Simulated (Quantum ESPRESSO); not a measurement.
Output of a Quantum ESPRESSO run (abridged):

```
     G-vector sticks info
     --------------------
     sticks:   dense  smooth     PW     G-vecs:    dense   smooth      PW
     Sum        3995    1997    609               132471    46919    7887

     bravais-lattice index     =            9
     lattice parameter (alat)  =       8.6113  a.u.
     unit-cell volume          =    1371.8022 (a.u.)^3
     number of atoms/cell      =            8
     number of atomic types    =            3
     number of electrons       =       110.00
     number of Kohn-Sham states=           66
     kinetic-energy cutoff     =      40.0000  Ry
     charge density cutoff     =     320.0000  Ry
     scf convergence threshold =      1.0E-10
     mixing beta               =       0.3000
     number of iterations used =            8  plain     mixing
     Exchange-correlation= SLA  PW   PSX  PSC
                           (   1   4  10   8   0   0   0)

     crystal axes: (cart. coord. in units of alat)
               a(1) = (   0.500000   2.113159   0.000000 )
               a(2) = (  -0.500000   2.113159   0.000000 )
               a(3) = (   0.000000   0.000000   1.016623 )

     reciprocal axes: (cart. coord. in units 2 pi/alat)
               b(1) = (  1.000000  0.236613 -0.000000 )
               b(2) = ( -1.000000  0.236613  0.000000 )
               b(3) = (  0.000000 -0.000000  0.983649 )

     ./la_pbesol_v1.uspp.F.UPF
     Pseudo is Ultrasoft + core correction, Zval = 11.0
     Using radial grid of  995 points,  8 beta functions with:
     Q(r) pseudized with  8 coefficients,  rinner =    1.700   1.700   1.700
                                                       1.700   1.700   1.700
                                                       1.700

     ./sn_pbesol_v1.4.uspp.F.UPF
     Pseudo is Ultrasoft + core correction, Zval = 14.0
     Using radial grid of  891 points,  6 beta functions with:
     Q(r) pseudized with  8 coefficients,  rinner =    1.350   1.350   1.350
                                                       1.350   1.350

     ./pd_pbesol_v1.4.uspp.F.UPF
     Pseudo is Ultrasoft + core correction, Zval = 16.0
     Using radial grid of  887 points,  6 beta functions with:
     Q(r) pseudized with  8 coefficients,  rinner =    1.130   1.130   1.130
                                                       1.130   1.130

     atomic species   valence    mass     pseudopotential
     La               11.00   138.90550     La( 1.00)
     Sn               14.00   118.71000     Sn( 1.00)
     Pd               16.00   106.42000     Pd( 1.00)

      8 Sym. Ops., with inversion, found ( 4 have fractional translation)

   Cartesian axes

     site n.     atom                  positions (alat units)
         1        La     tau(   1) = (  -0.5000000  -1.6541383  -0.7624674  )
         2        La     tau(   2) = (  -0.5000000   1.6541383  -0.2541558  )
         3        Sn     tau(   3) = (  -0.5000000   1.0520149  -0.7624674  )
         4        Sn     tau(   4) = (  -0.5000000  -1.0520149  -0.2541558  )
         5        Sn     tau(   5) = (  -0.5000000  -0.1772095  -0.7624674  )
         6        Sn     tau(   6) = (  -0.5000000   0.1772095  -0.2541558  )
         7        Pd     tau(   7) = (  -0.5000000  -0.7478468  -0.7624674  )
         8        Pd     tau(   8) = (  -0.5000000   0.7478468  -0.2541558  )

     number of k points=    27  Fermi-Dirac smearing, width (Ry)=  0.0073
                       cart. coord. in units 2pi/alat
        k(    1) = (   0.0000000   0.0000000   0.0000000), wk =   0.0160000
        k(    2) = (   0.0000000   0.0000000   0.1967297), wk =   0.0320000
        k(    3) = (   0.0000000   0.0000000   0.3934594), wk =   0.0320000
   [... 24 lines left out ...]

     Dense  grid:   132471 G-vectors     FFT dimensions: ( 108, 108,  50)

     Smooth grid:    46919 G-vectors     FFT dimensions: (  75,  75,  36)

     Initial potential from superposition of free atoms

     starting charge     104.9410, renormalised to     110.0000

     negative rho (up, down):  3.140E-01 0.000E+00

     Self-consistent Calculation

     iteration #  1     ecut=    40.00 Ry     beta= 0.30
     Davidson diagonalization with overlap
     ethr =  1.00E-02,  avg # of iterations =  2.0

     negative rho (up, down):  1.461E-01 0.000E+00

     total energy              =   -1206.85373036 Ry
     estimated scf accuracy    <      72.88445291 Ry

     iteration #  2     ecut=    40.00 Ry     beta= 0.30
     Davidson diagonalization with overlap
     ethr =  1.00E-02,  avg # of iterations =  9.6

     negative rho (up, down):  1.503E-01 0.000E+00

     total energy              =   -1232.79223500 Ry
     estimated scf accuracy    <      95.51171422 Ry

     iteration #  3     ecut=    40.00 Ry     beta= 0.30
     Davidson diagonalization with overlap
     ethr =  1.00E-02,  avg # of iterations =  5.3

     negative rho (up, down):  1.526E-01 0.000E+00

     total energy              =   -1238.84915185 Ry
     estimated scf accuracy    <       9.71570669 Ry

   [... 15 blocks of this kind left out ...]

     iteration # 19     ecut=    40.00 Ry     beta= 0.30
     Davidson diagonalization with overlap
     ethr =  7.65E-12,  avg # of iterations =  7.0

     negative rho (up, down):  2.669E-01 0.000E+00

     total energy              =   -1237.77995998 Ry
     estimated scf accuracy    <       0.00000002 Ry

     iteration # 20     ecut=    40.00 Ry     beta= 0.30
     Davidson diagonalization with overlap
     ethr =  7.65E-12,  avg # of iterations =  5.9

     negative rho (up, down):  2.669E-01 0.000E+00

     End of self-consistent calculation

          k = 0.0000 0.0000 0.0000 (  5893 PWs)   bands (ev):

   -37.9163 -37.9157 -37.8685 -37.8682 -37.8608 -37.8605 -20.5047 -20.5015
    -8.7779  -8.7184  -8.7176  -8.6061  -8.6030  -8.5975  -8.5895  -8.5686
    -8.5669  -8.5409  -8.5373  -8.5312  -8.4634  -8.4462  -8.4461  -8.3955
    -8.3872  -8.3793  -8.3339  -8.2987  -4.2699  -4.1585  -4.0761  -4.0606
    -4.0470  -4.0243   2.5297   3.5826   6.2566   6.5545   8.0554   8.0586
     8.1531   8.5635   9.1684   9.2949   9.3298   9.3957   9.5010  10.5718
    10.6438  11.1673  11.4461  11.5612  11.5917  12.0476  12.5366  12.8049
    13.8546  13.9259  14.1055  14.1066  14.2422  14.2485  14.2865  14.3516
    14.3809  14.4110

          k = 0.0000 0.0000 0.1967 (  5848 PWs)   bands (ev):

   -37.9162 -37.9157 -37.8685 -37.8683 -37.8607 -37.8605 -20.5028 -20.5001
    -8.7478  -8.7247  -8.7024  -8.5997  -8.5993  -8.5909  -8.5807  -8.5756
    -8.5540  -8.5447  -8.5402  -8.5385  -8.4794  -8.4748  -8.4636  -8.4164
    -8.3806  -8.3732  -8.3317  -8.2897  -4.2509  -4.1628  -4.0920  -4.0768
    -4.0682  -4.0562   2.8246   3.8164   5.9424   6.3011   8.0553   8.2407
     8.3071   8.6656   9.1081   9.1671   9.3187   9.3840   9.4217   9.5509
    10.4492  10.8141  11.5467  11.5982  12.0019  12.3564  13.0192  13.3677
    13.4079  13.7933  13.9986  14.0422  14.0772  14.2417  14.2800  14.3111
    14.4108  14.4443

   [... 25 blocks of this kind left out ...]

     the Fermi energy is    12.6218 ev

!    total energy              =   -1237.77995998 Ry
     estimated scf accuracy    <          7.0E-11 Ry
     smearing contrib. (-TS)   =      -0.00850412 Ry
     internal energy E=F+TS    =   -1237.77145587 Ry

     The total energy is F=E-TS. E is the sum of the following terms:
     one-electron contribution =    -515.91085798 Ry
     hartree contribution      =     332.62661970 Ry
     xc contribution           =    -330.55720985 Ry
     ewald contribution        =    -723.93000774 Ry

     convergence has been achieved in  20 iterations

     negative rho (up, down):  2.669E-01 0.000E+00

     Forces acting on atoms (cartesian axes, Ry/au):

     atom    1 type  1   force =    -0.00000000    0.00086549    0.00000000
     atom    2 type  1   force =     0.00000000   -0.00086549    0.00000000
     atom    3 type  2   force =     0.00000000   -0.00032886    0.00000000
     atom    4 type  2   force =     0.00000000    0.00032886    0.00000000
     atom    5 type  2   force =     0.00000000   -0.00323175    0.00000000
     atom    6 type  2   force =     0.00000000    0.00323175    0.00000000
     atom    7 type  3   force =     0.00000000    0.00085104   -0.00000000
     atom    8 type  3   force =    -0.00000000   -0.00085104   -0.00000000

     Total force =     0.004904     Total SCF correction =     0.000022

     negative rho (up, down):  2.669E-01 0.000E+00
          total   stress  (Ry/bohr**3)                   (kbar)     P=      -24.84
  -0.00016793  -0.00000000   0.00000000          -24.70       -0.00        0.00
  -0.00000000  -0.00019686   0.00000000           -0.00      -28.96        0.00
   0.00000000   0.00000000  -0.00014174            0.00        0.00      -20.85

   JOB DONE.
```

**Question.** Write an input that gives this output.

**Answer.** Other spellings and defaults could give the same log, and not every line can be read from it. The input that was run (DFT, PBEsol, plane waves, GBRV 1.5 ultrasoft (PBESOL) pseudopotentials):

```fortran
&CONTROL
   calculation = 'scf'
   prefix = 'pwscf'
   outdir = './work'
   pseudo_dir = './'
   tprnfor = .true.
   tstress = .true.
/
&SYSTEM
   ibrav = 9
   celldm(1) = 8.611255183
   celldm(2) = 4.22631712926
   celldm(3) = 1.01662321588
   nat = 8
   ntyp = 3
   ecutwfc = 40
   ecutrho = 320
   occupations = 'smearing'
   smearing = 'fd'
   degauss = 0.0073499
/
&ELECTRONS
   conv_thr = 1.0d-10
   mixing_beta = 0.3
/
ATOMIC_SPECIES
La   138.9055  la_pbesol_v1.uspp.F.UPF
Sn   118.7100  sn_pbesol_v1.4.uspp.F.UPF
Pd   106.4200  pd_pbesol_v1.4.uspp.F.UPF
ATOMIC_POSITIONS {crystal}
La   -0.891390000    0.108610000   -0.750000000
La   -0.108610000    0.891390000   -0.250000000
Sn   -0.251080000    0.748920000   -0.750000000
Sn   -0.748920000    0.251080000   -0.250000000
Sn   -0.541930000    0.458070000   -0.750000000
Sn   -0.458070000    0.541930000   -0.250000000
Pd   -0.676950000    0.323050000   -0.750000000
Pd   -0.323050000    0.676950000   -0.250000000
K_POINTS {automatic}
5 5 5  0 0 0
```

The starting cell comes from a database of computed structures (which also holds hypothetical and non-ambient phases and stackings), without a prior relaxation at this level. Spin polarisation is off.
